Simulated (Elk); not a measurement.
Worked example: self-consistent single point of GaP (R3m, 2 atoms in the cell) in Elk

Level of theory: PBE, all-electron FP-LAPW, Elk's shipped species files, APW+lo basis with extra local orbitals (Elk 10.2.4).

This input was run:

```
tasks
  0

xctype
  20

tforce
  .true.

rgkmax
  7.5

gmaxvr
  18.0

lmaxapw
  10

lmaxo
  8

nxlo
  2

lorbcnd
  .true.

lradstp
  2

nrmtscf
  2.0

rmtscf
  0.89

lmaxi
  4

stype
  3

swidth
  0.000734986

avec
    0.0000000000    5.1649522007    5.1649522007
    5.1649522007    0.0000000000    5.1649522007
    5.1649522007    5.1649522007    0.0000000000

sppath
  'species/'

atoms
  2   : nspecies
  'Ga.in'   : spfname
  1   : natoms; atposl, bfcmt below
  0.0052810000  0.0052810000  0.0052810000    0.0 0.0 0.0
  'P.in'   : spfname
  1   : natoms; atposl, bfcmt below
  0.2500000000  0.2500000000  0.2500000000    0.0 0.0 0.0

ngridk
  4 4 4
```

Log, with long lists cut:

```
│ Elk code version 10.2.4 │

All units are atomic (Hartree, Bohr, etc.)

│ Ground-state run starting from atomic densities │

Lattice vectors :
   0.000000000       5.164952201       5.164952201
   5.164952201       0.000000000       5.164952201
   5.164952201       5.164952201       0.000000000

Unit cell volume      :    275.5680834
Brillouin zone volume :   0.9001413022

Muffin-tin inner radius fraction :   0.1000000000E-01

Nuclei treated as point charges

Species :    1 (Ga)
 parameters loaded from : Ga.in
 name : gallium
 nuclear charge    :   -31.00000000
 electronic charge :    31.00000000
 atomic mass :    127097.2538
 muffin-tin radius :    2.136000000
 number of radial points in muffin-tin :    999
 atomic positions (lattice), magnetic fields (Cartesian) :
   1 :   0.00000000  0.00000000  0.00000000    0.00000000  0.00000000  0.00000000

Species :    2 (P)
 parameters loaded from : P.in
 name : phosphorus
 nuclear charge    :   -15.00000000
 electronic charge :    15.00000000
 atomic mass :    56461.71226
 muffin-tin radius :    1.958000000
 number of radial points in muffin-tin :    799
 atomic positions (lattice), magnetic fields (Cartesian) :
   1 :   0.24471900  0.24471900  0.24471900    0.00000000  0.00000000  0.00000000

Total number of atoms per unit cell :    2

Spin treatment :
 spin-unpolarised

Number of Bravais lattice symmetries :   48
Number of crystal symmetries         :    6
Crystal has no inversion symmetry
Complex Hermitian eigensolver will be used

k-point grid :      4     4     4
k-point offset :    0.000000000       0.000000000       0.000000000
k-point set is reduced with full crystal symmetry group
Total number of k-points :       20

Muffin-tin radius times maximum |G+k| :    7.500000000
 using average radius
Maximum |G+k| for APW functions       :    3.663898388
Maximum (1/2)|G+k|²                   :    6.712075698
Maximum |G| for potential and density :    18.00000000
 potential will be trimmed for |G| > 2 gkmax
Constant for pseudocharge density :   10
Radial integration step length :    2

G-vector grid sizes :     42    42    42
Number of G-vectors :    27221

Maximum angular momentum used for
 APW functions                      :   10
 outer part of muffin-tin           :    8
 inner part of muffin-tin           :    4

Total nuclear charge    :   -46.00000000
Total core charge       :    28.00000000
Total valence charge    :    18.00000000
Total excess charge     :    0.000000000
Total electronic charge :    46.00000000

Effective Wigner radius, rₛ :    1.126663327

Number of empty states         :    8
Total number of valence states :   17
Total number of core states    :   28

Conduction state local-orbitals added automatically
Total number of local-orbitals :  209

Exchange-correlation functional :     20     0     0
 Perdew-Burke-Ernzerhof, Phys. Rev. Lett. 77, 3865 (1996)
 gradient requirement :    1
 generalised gradient approximation (GGA)

Smearing type :    3
 Fermi-Dirac
Smearing width :   0.7349860000E-03
Effective electronic temperature (K) :    232.0902224

Mixing type :    3
 Broyden mixing, J. Phys. A: Math. Gen. 17, L317 (1984)

Kohn-Sham potential initialised from atomic data

│ Self-consistent loop started │
│ Loop number : 1 │
 total energy                :     -2288.44313060
│ Loop number : 2 │
 total energy                :     -2288.46686650
RMS change in Kohn-Sham potential (target) :   0.3005285651     (  0.1000000000E-05)
Absolute change in total energy (target)   :   0.2373589666E-01 (  0.1000000000E-03)
│ Loop number : 3 │
 total energy                :     -2288.15358434
RMS change in Kohn-Sham potential (target) :   0.2771666064     (  0.1000000000E-05)
Absolute change in total energy (target)   :   0.3073481853     (  0.1000000000E-03)
│ Loop number : 4 │
 total energy                :     -2287.17034886
RMS change in Kohn-Sham potential (target) :   0.1343369371     (  0.1000000000E-05)
Absolute change in total energy (target)   :    1.060072519     (  0.1000000000E-03)
│ Loop number : 5 │
 total energy                :     -2286.57272840
RMS change in Kohn-Sham potential (target) :   0.4630896981E-01 (  0.1000000000E-05)
Absolute change in total energy (target)   :   0.8626385910     (  0.1000000000E-03)
│ Loop number : 6 │
 total energy                :     -2286.35215287
RMS change in Kohn-Sham potential (target) :   0.1190548473E-01 (  0.1000000000E-05)
Absolute change in total energy (target)   :   0.4362351824     (  0.1000000000E-03)
│ Loop number : 7 │
 total energy                :     -2286.27702583
RMS change in Kohn-Sham potential (target) :   0.5368591212E-03 (  0.1000000000E-05)
Absolute change in total energy (target)   :   0.1841858295     (  0.1000000000E-03)
│ Loop number : 8 │
 total energy                :     -2286.28009105
RMS change in Kohn-Sham potential (target) :   0.3024984967E-03 (  0.1000000000E-05)
Absolute change in total energy (target)   :   0.4298124013E-01 (  0.1000000000E-03)
│ Loop number : 9 │
 total energy                :     -2286.27739446
RMS change in Kohn-Sham potential (target) :   0.5924548547E-04 (  0.1000000000E-05)
Absolute change in total energy (target)   :   0.1344190125E-01 (  0.1000000000E-03)
│ Loop number : 10 │
 total energy                :     -2286.27719428
RMS change in Kohn-Sham potential (target) :   0.2279527900E-04 (  0.1000000000E-05)
Absolute change in total energy (target)   :   0.3560653589E-02 (  0.1000000000E-03)
│ Loop number : 11 │
 total energy                :     -2286.27688477
RMS change in Kohn-Sham potential (target) :   0.4961254642E-05 (  0.1000000000E-05)
Absolute change in total energy (target)   :   0.1199679227E-02 (  0.1000000000E-03)
│ Loop number : 12 │
 total energy                :     -2286.27696792
RMS change in Kohn-Sham potential (target) :   0.1322252841E-05 (  0.1000000000E-05)
Absolute change in total energy (target)   :   0.2167624602E-03 (  0.1000000000E-03)
│ Loop number : 13 │
 total energy                :     -2286.27693975
RMS change in Kohn-Sham potential (target) :   0.8480992406E-06 (  0.1000000000E-05)
Absolute change in total energy (target)   :   0.8236101439E-04 (  0.1000000000E-03)
Convergence targets achieved

│ Loop number : 14 │

Energies :
 Fermi                       :     0.213203653524
 sum of eigenvalues          :     -1305.12912335
 electron kinetic            :      2325.98694118
 core electron kinetic       :      2182.65559612
 Coulomb                     :     -4513.30564284
 Coulomb potential           :     -3502.65164914
 nuclear-nuclear             :     -261.943442397
 electron-nuclear            :     -5000.07275175
 Hartree                     :      748.710551302
 Madelung                    :     -2761.97981827
 xc potential                :     -128.464415386
 exchange                    :     -96.8683627077
 correlation                 :     -2.08982680513
 electron entropic           :    -0.156207716845E-11
 total energy                :     -2286.27689118

Density of states at Fermi energy :   0.1360562149E-06
 (states/Hartree/unit cell)

Estimated indirect band gap :   0.5531647788E-01
 from k-point      1 to k-point      3
Estimated direct band gap   :   0.6083051712E-01
 at k-point      1

Charges :
 core                        :    28.00000000
 valence                     :    18.00000000
 interstitial                :    4.184681773
 muffin-tins (core leakage)
  species :    1 (Ga)
   atom    1                 :    29.14959412     (  0.2979967412E-02)
  species :    2 (P)
   atom    1                 :    12.66572411     (  0.1291552719E-02)
 total in muffin-tins        :    41.81531823
 total calculated charge     :    45.99572436
 total charge                :    46.00000000
 error                       :   0.4275643931E-02

│ Self-consistent loop stopped │

Forces :
 species :    1 (Ga)
  atom :    1
   Hellmann-Feynman          :     0.01116833    0.01116833    0.01116833
   IBS                       :    -0.01725109   -0.01725109   -0.01725109
   total force               :    -0.00608276   -0.00608276   -0.00608276
   total magnitude           :     0.01053565
 species :    2 (P)
  atom :    1
   Hellmann-Feynman          :     0.01619970    0.01619970    0.01619970
   IBS                       :    -0.01011694   -0.01011694   -0.01011694
   total force               :     0.00608276    0.00608276    0.00608276
   total magnitude           :     0.01053565
```

The run converged in 14 iterations. The count includes the last loop, which Elk runs after its targets are met.

The starting cell has typed, rounded lattice constants, without a prior relaxation at this level. Its lattice was rescaled by up to half a per cent. One atom was moved a little off its site on purpose. Values depend on the basis (sphere radii, cutoffs, local orbitals), which need not be converged.
